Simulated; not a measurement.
**A computed series for AlAs: alloy series**

Consider AlAs in the zinc blende structure (space group F-43m, No. 216; a = 5.674 Å).

The other end (x = 1) is GaAs in the zinc blende structure (space group F-43m, No. 216): 22.66 Å³/atom, gap 0.42 eV.

Ga replaces a fraction x of Al; each row is one arrangement (x, atoms in the cell, starting space group or random), fully relaxed.

Level of theory: Kohn–Sham DFT with the PBEsol functional, run with PAW and 420 eV plane waves, no spin-orbit coupling, earlier PAW set.

```tsv
Ga fraction x	volume per atom (Å³/atom)
0	22.837
0.25 (P-4m2, 8 atoms)	22.800
0.667 (Imm2, 6 atoms)	22.731
0.75 (Amm2, 8 atoms)	?
1	22.657
```

### Question
Fit V(x) = (1 − x) V(0) + x V(1) − b x(1 − x) with the ends held (b = 0 is Vegard's rule) to the rows shown and predict the withheld row.

### Answer
Least squares on the printed values gives b = -0.05 Å³/atom, against 22.702 Å³/atom from the straight line alone (largest residual 0.002 Å³/atom); this predicts 22.712 Å³/atom, and the run gives 22.712 Å³/atom, in agreement.

These are small ordered cells, not random alloys; other orderings at the same x differ. No phonon test of stability was made.
